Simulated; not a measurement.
Wall time of one geometry of trimethylaluminium (C$_{3}$H$_{9}$Al) on 94 threads on AMD EPYC 9R45. Gaussian bases, the program's default integral fits, an otherwise idle machine; small jobs can leave threads idle. Runs that failed, didn't converge or took under half a second are not listed.

**Question.** Which of CCSD(T)/def2-SVP (energy), CCSD(T)/def2-TZVPP (energy), PBE0/def2-TZVPD (energy and forces), r2SCAN/def2-TZVPD (energy and forces), wB97M-V/def2-TZVPD (energy and forces) take over three times as long as the quickest?

**Answer.** CCSD(T)/def2-TZVPP (energy).

```
level/basis         basis functions          asked for    time
------------------  ---------------  -----------------  ------
r2SCAN/def2-TZVPD               235  energy and forces  0.50 s
CCSD(T)/def2-SVP                105             energy  0.63 s
PBE0/def2-TZVPD                 235  energy and forces  0.68 s
wB97M-V/def2-TZVPD              235  energy and forces   1.0 s
CCSD(T)/def2-TZVPP              261             energy   3.3 s
```
